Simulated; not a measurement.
The reference is LiH in the rock salt structure (space group Fm-3m, No. 225; a = 4.0071 Å). Axes: x, y, z lie along the cube axes.

Method: Kohn–Sham DFT with the PBE functional, run with PAW and 420 eV plane waves, scalar-relativistic without spin-orbit coupling.

Before the change:

```
Quantity   Result
--------  -------
Band gap  2.98 eV
```

Now apply this change: a free-standing slab of 6 layers (12 atoms, 2 a layer) is cut normal to the z axis, with 15 Å of vacuum and the in-plane cell held at bulk.

Question: What happens to the band gap, excess energy per area of both faces and gap character?

Answer: The band gap falls by 0.60 eV (2.98 eV → 2.38 eV); the excess energy per area of both faces (slab less bulk energy over the cell's area: twice a surface energy) amounts to 0.64 J/m²; the gap character is indirect, M → Γ.

The excess energy carries the mismatch between the slab's and the bulk's meshes. Stability against distortions was not tested. Labels are those of the standard path for the cell's own space group.
